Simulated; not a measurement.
Bare Ir wire along [111], 13 atoms a period

Method: PBE (plane waves to 420 eV, PAW). Mesh 1×1×10. No spin polarisation, so a magnetic state wasn't tested. Isolated but for its images some 11 Å away. An idealised model, cut from the bulk lattice. Symmetry and one short period hold its shape; lower forms weren't sought. Values not marked SOC lack spin–orbit coupling. Buckling under compression is shut out by symmetry and the short period.

```
Quantity                                                       Result
-----------------------------------------------  --------------------
period along the axis (13 atoms)                              6.392 Å
largest distance between nuclei across the axis                5.14 Å
energy over the bulk Ir                                +2039 meV/atom
PBE gap                                          none (under 0.01 eV)
work function (PBE)                                           4.94 eV
axial stiffness dF/dε                                          122 nN
```

```xyz
13
Lattice="16.0000 0.0000 0.0000 0.0000 16.5000 0.0000 0.0000 0.0000 6.3920" Properties=species:S:1:pos:R:3 pbc="T T T"
Ir     5.7762     6.9661     6.3920
Ir     5.7762     9.5339     6.3920
Ir     6.4818     8.2500     2.1721
Ir     7.2409     6.9352     4.2200
Ir     7.2409     9.5648     4.2200
Ir     8.0000     5.6822     6.3920
Ir     8.0000     8.2500     0.0000
Ir     8.0000    10.8178     0.0000
Ir     8.7591     6.9352     2.1721
Ir     8.7591     9.5648     2.1721
Ir     9.5182     8.2500     4.2200
Ir    10.2238     6.9661     0.0000
Ir    10.2238     9.5339     0.0000
```
